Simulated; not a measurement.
**Band gap of Ge₂Sb₂Te₅ (P-3m1, No. 164, 9 atoms in the cell; start mp-1224375) at several levels of theory**

No measured value is used here.

```csv
level (code),value (eV)
LDA,0.14
PBE,0.11
PBEsol,0.12
r²SCAN,[?]
PBE0,0.74
```

**Question.** Fill in the missing entries.

**Answer.** 
- r²SCAN, value (eV): 0.02

Computed values are for a static lattice. Levels without +SOC have no spin–orbit coupling; where heavier elements are present it shifts gaps, mostly down, and can invert bands.  Values are at the PBE-D3(BJ) cell. Gaps are the smallest between band edges on the k mesh (12×12×2, for PBE0 6×6×2). Edges between mesh points can make the true gap smaller, which matters for gaps this small. Cutoffs differ between the levels too. The program's density-functional and Hartree–Fock values are scalar-relativistic unless marked +SOC, with PAW data made under PBE.

A start named mp-… is a Materials Project structure, which need not be a measured phase.
